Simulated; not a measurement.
DFT, PBE, plane waves, the program's default PAW files: fcc Cu, atoms displaced, 4 atoms. Basis and mesh were picked for this test and aren't claimed converged.

* **cell**: 3.62, 3.62, 3.62 Å; 90, 90, 90°
* **distance to the nearest atom**: 2.51 to 2.53 Å
* **task**: single point
* **k mesh**: 10×10×10
* **hamiltonian.xc**: pbe
* **kind of files**: paw
* **scf.occupations.method**: fermi_dirac
* **scf.occupations.width**: 0.1 eV
* **output.forces**: true
* **memory maximum (--max-ram)**: 200GiB
* **accuracy**: medium (default)
* **basis.precision**: auto (default)
* **basis.xc_grid**: 2 (default)
* **scf.mixing.algorithm**: auto (default)
* **scf.mixing.preconditioner**: auto (default)
* **scf.convergence.dr2_threshold**: 1e-07 (default)
* **scf.lower_state_search**: light (default)
* **k-points after symmetry**: 504
* **bands at the start**: 43
* **electrons**: 76
* **plane waves at Γ**: 925
* **cutoff (eV)**: 420
* **FFT grid**: 25×25×25
* **symmetry operations**: 1

Hardware: Arm Neoverse V2, 96 cores on 1 socket, no SMT, 1 L3 cache group.

Times are wall-clock medians of two to five runs, from launch to exit, with nothing else on the machine. Unless noted, each process is bound to its own block of adjacent cores. Build: release build for Arm (Neoverse V2), one process with threads. Other compilers and libraries give other times. Scratch files lie in a memory file system.

All on 64 threads. Base settings, kept where nothing else is said: scf.eigensolver.kind = auto (default), scf.eigensolver.mixed_precision = false (default), scf.eigensolver.cushion = auto (default), scf.eigensolver.full_accuracy = false (default), scf.algorithm = auto (default) (scf.eigensolver.max_subspace_factor, scf.eigensolver.real_solve not set). The settings tried:
- the base settings
- scf.eigensolver.real_solve = false
- scf.algorithm = density_mixing
- scf.eigensolver.kind = davidson, scf.eigensolver.cushion = true
- scf.eigensolver.full_accuracy = true
- scf.algorithm = direct_min
- scf.eigensolver.kind = davidson, scf.eigensolver.max_subspace_factor = 6
- scf.eigensolver.kind = davidson, scf.eigensolver.mixed_precision = true
- scf.eigensolver.kind = davidson
- scf.eigensolver.mixed_precision = true
- scf.eigensolver.kind = davidson, scf.eigensolver.max_subspace_factor = 2

Q: Which of them ends in the fewest applications of H to a band, and which in the least time?

A: Fewest applications of H to a band, with those close behind: scf.eigensolver.real_solve = false (288895); the base settings (288984); scf.algorithm = density_mixing (288984). Shortest time: scf.eigensolver.real_solve = false, 1.8 s; level within 8 % or the scatter of repeats: the base settings; scf.algorithm = density_mixing. All converged. In the base run the program took: scf.mixing.algorithm MSR1, scf.mixing.preconditioner Kerker, scf.eigensolver.kind band_cg, --slots 64, --kpoint-pools 1.

```csv
setting,applications of H to a band,SCF iterations,wall time
scf.eigensolver.real_solve = false,288895,6,1.8 s
the base settings,288984,6,1.8 s
scf.algorithm = density_mixing,288984,6,1.8 s
scf.eigensolver.full_accuracy = true,517377,6,2.6 s
scf.eigensolver.kind = davidson,454422,6,2.9 s
"scf.eigensolver.kind = davidson, scf.eigensolver.max_subspace_factor = 6",450651,6,3.0 s
"scf.eigensolver.kind = davidson, scf.eigensolver.mixed_precision = true",484070,6,3.0 s
scf.eigensolver.mixed_precision = true,484070,6,3.0 s
"scf.eigensolver.kind = davidson, scf.eigensolver.cushion = true",502440,6,3.3 s
"scf.eigensolver.kind = davidson, scf.eigensolver.max_subspace_factor = 2",603382,7,3.7 s
scf.algorithm = direct_min,852946,4,6.3 s
```

Keys are those of the program.
